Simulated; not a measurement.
## Metal contacts to TiO2-rut

Periodic stacks without vacuum, cut from bulk faces, the film strained to the host, the lowest start of each (left out: tilted potentials, unlike interfaces, a Fermi level in a band); PBE edges.

Calculation: PBE (plane waves to 420 eV, PAW). Spin–orbit coupling is left out; the runs are not spin-polarised; PBE gaps are too small against experiment.

```
contact                                     faces of host and metal  film strain (%)  spacing (Å)  hole barrier (eV)  electron barrier (eV)
------------------------------------------  -----------------------  ---------------  -----------  -----------------  ---------------------
rutile VO2 (0 0 1) on rutile TiO2 (0 0 1)            OTi/OTi, OV/OV             +0.7         1.44               1.47                   0.39
rutile RuO2 (0 0 1) on rutile TiO2 (0 0 1)         OTi/OTi, ORu/ORu             +2.7         1.49               0.96                   0.90
rutile IrO2 (0 0 1) on rutile TiO2 (0 0 1)         OTi/OTi, IrO/IrO             +2.5         1.50               1.10                   0.76
```
